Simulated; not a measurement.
## Ni2Si under a change: ↑↓↓↑↓↑↓↑ start, q = (0, 1/2, 0), 12 atoms

Start from Ni2Si (space group P6_3/mmc, No. 194; a = 3.8687 Å, c = 4.9175 Å; non-magnetic).

The change: the moments start antiparallel in the pattern ↑↓↓↑↓↑↓↑ in a 12-atom cell (cell doubled with q = (0, 1/2, 0) in the reciprocal basis of the base), and the cell is relaxed again.

Method: PBEsol (plane waves to 420 eV, PAW, scalar-relativistic without spin-orbit coupling), earlier PAW set. k-mesh 13×13×9 (Γ-centred); smearing 0.05 eV (Fermi–Dirac), for the changed cell.

```tsv
quantity	base	changed	shift
energy relative to the base (σ→0) (to 0.01 eV only: unlike meshes or grids)	0.00 eV/atom	0.00 eV/atom	0.00 eV/atom
band gap	zero	zero	–
```

Final structure:

```
CELL_PARAMETERS angstrom
      1.93439    -3.35094     0.00000
      1.93439     3.35094     0.00000
      0.00000     0.00000     4.91648
ATOMIC_POSITIONS crystal
  Si 0.33345 0.66655 0.75000
  Si 0.66655 0.33345 0.25000
  Ni 0.66679 0.33321 0.75000
  Ni 0.33321 0.66679 0.25000
  Ni 0.00000 0.00000 0.50000
  Ni 0.00000 0.00000 0.00000
```

Whether these cells are dynamically stable was not tested. Starting moments died away, wholly or in part, for ↑↓↓↑↓↑↓↑ start, q = (0, 1/2, 0), 12 atoms and the base; another magnetic solution may exist. The final runs are not spin-polarised.

The program is a quantum-chemistry and plane-wave code.
